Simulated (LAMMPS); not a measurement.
An MD run on 360 Pd atoms arriving one at a time, 3 ps apart with 0.2 eV each, on 1081 Å² of the (001) face of Ag (fcc) held at 250 K.

All values are model results, not measurements: classical MD, pair style eam, the elements' _u3.eam files (universal-3 set of Foiles, Baskes and Daw), run in LAMMPS.

```yaml
crystalline_share_of_the_atoms_inside_the_film: 1.0
mean_coordination_inside_the_film: 12.3 (neighbours within 3.51 Å, which takes in a few second neighbours; fcc has 12 nearest ones)
mean_height_of_the_film: 5.5 Å
rms_roughness: 1.0 Å
share_of_arrivals_that_stuck: 360 of 360
share_of_arrivals_found_below_the_old_surface: 0 of 360
substrate_atoms_found_in_the_film: 0
film_grown: crystalline
cost: about 10 core-minutes (a rough figure)
```

Potential: the _u3.eam files of the LAMMPS distribution; the Cu file's header cites Foiles et al, Phys Rev B, 33, 7983 (1986).

Caution: growth rates of MD are many orders above those of real deposition.
